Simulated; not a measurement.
A hypothetical phase is included: elements placed on a structure type, which no database files for this compound.

By PBEsol, the system below comes out a metal.

**Open channels of Co (Pm-3m, simple cubic, 1 atom a cell, 12.4 Å³ an atom, -4 GPa at this level) against energy**

The numbers are results of PBEsol (plane waves, PAW), not measurements.

Direction: normal of (001); mesh across the current 40×40; rigid bands, no spin-orbit coupling. The ferromagnetic order is imposed.

```csv
E − E_F (eV),G/A (10¹⁵ S/m²)
-1.4,___
-1.2,1.9
-1.0,1.5
-0.8,1.5
-0.6,1.7
-0.4,1.7
-0.2,1.7
0.0,1.7
0.2,1.5
0.4,1.9
0.6,2.0
0.8,1.9
1.0,1.8
1.2,1.6
1.4,1.3
```

Task: Complete the blanks.

Result: 
- -1.4, G/A (10¹⁵ S/m²): 2.3
